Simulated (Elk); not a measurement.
A user runs Elk on AlRu (P1, 2 atoms in the cell) and asks whether the run is sound. The aim is a self-consistent single point with DFT, LDA (PW92), all-electron FP-LAPW, Elk's shipped species files, APW+lo basis with extra local orbitals.

Cell that was meant: a = 2.9825 Å, b = 2.9825 Å, c = 2.9825 Å, α = 90.00°, β = 90.00°, γ = 90.00°.

Part of the input:

```
swidth
  0.00367493

epspot
  0.01

epsengy
  0.01

avec
    5.6361081667    0.0000000000    0.0000000000
    0.0000000000    5.6361081667    0.0000000000
```

Output, abridged:

```
│ Elk code version 10.2.4 │

All units are atomic (Hartree, Bohr, etc.)

│ Ground-state run starting from atomic densities │

   [... lines left out ...]
Total number of local-orbitals :  215

Exchange-correlation functional :      3     0     0
 Perdew-Wang/Ceperley-Alder, Phys. Rev. B 45, 13244 (1992)
 gradient requirement :    0
 local density approximation (LDA)

Smearing type :    1
 Methfessel-Paxton order 1, Phys. Rev. B 40, 3616 (1989)
Smearing width :   0.3674930000E-02
Effective electronic temperature (K) :    1160.451112

Mixing type :    3
 Broyden mixing, J. Phys. A: Math. Gen. 17, L317 (1984)

Kohn-Sham potential initialised from atomic data
│ Self-consistent loop started │
│ Loop number : 1 │
 total energy                :     -4763.37416785
│ Loop number : 2 │
 total energy                :     -4763.78818258
RMS change in Kohn-Sham potential (target) :   0.1302166474     (  0.1000000000E-01)
Absolute change in total energy (target)   :   0.4140147324     (  0.1000000000E-01)
│ Loop number : 3 │
 total energy                :     -4766.70735775
RMS change in Kohn-Sham potential (target) :   0.8322033168E-01 (  0.1000000000E-01)
Absolute change in total energy (target)   :    3.022678855     (  0.1000000000E-01)
   [... lines left out ...]
Absolute change in total energy (target)   :   0.4776350166E-01 (  0.1000000000E-01)
│ Loop number : 12 │
 total energy                :     -4769.40112140
RMS change in Kohn-Sham potential (target) :   0.1052669163E-04 (  0.1000000000E-01)
Absolute change in total energy (target)   :   0.2095920443E-01 (  0.1000000000E-01)
│ Loop number : 13 │
 total energy                :     -4769.40191816
RMS change in Kohn-Sham potential (target) :   0.6679355645E-05 (  0.1000000000E-01)
Absolute change in total energy (target)   :   0.6036553183E-02 (  0.1000000000E-01)
Convergence targets achieved

│ Loop number : 14 │

Energies :
 Fermi                       :     0.404635570622
 total energy                :     -4769.40197403

Density of states at Fermi energy :    46.70757278
 (states/Hartree/unit cell)

Estimated indirect band gap :   0.4975487445E-02
 from k-point     38 to k-point      1
Estimated direct band gap   :   0.6237473198E-02
 at k-point     44

Charges :
 core                        :    32.00000000
 valence                     :    25.00000000
 interstitial                :    3.311872704
 muffin-tins (core leakage)
  species :    1 (Al)
   atom    1                 :    11.09362317     (  0.1141448814E-02)
  species :    2 (Ru)
   atom    1                 :    42.59450412     (  0.1740087470E-06)
   [... lines left out ...]
   total magnitude           :     0.00887306
 species :    2 (Ru)
  atom :    1
   Hellmann-Feynman          :     0.04972815    0.05113304   -0.08434361
   IBS                       :    -0.04572594   -0.04701626    0.07757858
   total force               :     0.00400221    0.00411678   -0.00676502
   total magnitude           :     0.00887306
```

### Question
Is anything amiss in this input, and did it matter?

### Answer
The input has a fault, but it did hardly any harm here. The fault is a convergence threshold that is too loose. A loop that stops early can leave an energy error of second order in the density error, but errors of first order in forces and stress. To fix it, tighten the threshold. The run converged in 14 iterations, and against the sound input the total energy is nearly the same (within 1 meV/atom), as are the forces (0.456 eV/Å on each atom in both runs).

An input that runs soundly differs in these lines (not the only fix; some lines may just follow from the change or write a value another way):
```diff
-epspot
-  0.01
-
-epsengy
-  0.01
-
```

With that input, the run converged in 17 iterations: total energy -129782.0392 eV; Fermi level (on the code's own zero) 11.01 eV (DFT, LDA (PW92), all-electron FP-LAPW, Elk's shipped species files, APW+lo basis with extra local orbitals).

On the sound input: the starting cell comes from a database of computed structures (which also holds hypothetical and non-ambient phases and stackings), without a prior relaxation at this level. Its atoms were displaced at random from the sites of space group no. 221. Spin polarisation is off. Values depend on the basis (sphere radii, cutoffs, local orbitals), which need not be converged. Without a gap this mesh is coarse (it stands for a supercell whose shortest vector is 15 Å). The log's line on a gap gives a spacing of levels on this mesh, which the program prints for metals too.
